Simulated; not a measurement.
A structure of (Si,Ge) alloy cell Ge5Si3 (diamond start) off equilibrium:

```
CELL_PARAMETERS angstrom
     -5.65167     5.65172     5.65205
      5.65111    -5.65146     5.65124
      5.65199     5.65178    -5.65179
ATOMIC_POSITIONS crystal
  Si 0.99299 0.24917 0.75024
  Ge 0.99312 0.49764 0.49859
  Ge 0.00784 0.75650 0.25092
  Ge 0.24883 0.00140 0.74380
  Si 0.00508 0.99905 0.00305
  Si 0.25552 0.24926 0.50275
  Si 0.25672 0.50304 0.25548
  Ge 0.50123 0.74393 0.74342
  Ge 0.24521 0.75035 0.00230
  Si 0.50041 0.00045 0.50593
  Si 0.50172 0.25480 0.25626
  Ge 0.74946 0.49836 0.74935
  Ge 0.49771 0.49864 0.99284
  Ge 0.74470 0.74588 0.50258
  Ge 0.75005 0.00231 0.25118
  Ge 0.75042 0.25048 0.99348
  Ge 0.24421 0.49456 0.00024
  Ge 0.25066 0.75009 0.74987
  Si 0.25858 0.00695 0.49980
  Ge 0.50012 0.24981 0.00519
  Ge 0.25087 0.25082 0.25204
  Si 0.49667 0.49291 0.74180
  Si 0.49471 0.75123 0.49520
  Ge 0.75494 0.99927 0.99788
  Ge 0.49863 0.00545 0.25653
  Si 0.74709 0.24515 0.74178
  Si 0.74343 0.49556 0.49833
  Si 0.99556 0.75225 0.99711
  Ge 0.75096 0.74870 0.25102
  Ge 0.99901 0.00406 0.75436
  Ge 0.00790 0.25124 0.50705
  Ge 0.00565 0.50069 0.24962
```

Level of theory: PBE (plane waves to 420 eV, PAW). Scalar-relativistic, without spin–orbit coupling. Its k-point mesh 3×3×3, Fermi–Dirac width 0.01 eV.

**Question.** What forces act on the atoms (eV/Å, in the order given), and what is the pressure?

**Answer.** 
```tsv
atom	Fx	Fy	Fz
Si1	-0.111	0.113	0.059
Ge2	-0.008	0.085	0.119
Ge3	0.020	-0.022	-0.017
Ge4	0.023	0.109	-0.029
Si5	0.051	-0.199	-0.015
Si6	0.002	-0.076	0.047
Si7	0.016	-0.190	-0.107
Ge8	0.033	-0.085	-0.085
Ge9	0.006	-0.099	0.015
Si10	-0.161	-0.164	0.200
Si11	-0.082	0.010	-0.055
Ge12	-0.063	-0.081	-0.085
Ge13	0.001	0.070	-0.045
Ge14	-0.011	-0.138	0.069
Ge15	-0.057	0.137	-0.046
Ge16	-0.056	0.074	0.008
Ge17	0.073	-0.047	0.050
Ge18	0.014	-0.066	-0.040
Si19	0.080	-0.014	-0.206
Ge20	-0.076	-0.104	0.109
Ge21	0.075	0.122	0.015
Si22	0.093	0.064	0.030
Si23	-0.078	0.224	-0.028
Ge24	0.011	0.031	0.020
Ge25	0.018	0.083	-0.035
Si26	0.215	0.101	-0.048
Si27	0.019	0.020	0.086
Si28	-0.073	0.226	0.079
Ge29	0.093	-0.079	0.060
Ge30	-0.061	-0.012	-0.044
Ge31	0.003	-0.093	-0.125
Ge32	-0.009	-0.001	0.043
```

Pressure: -0.48 GPa.
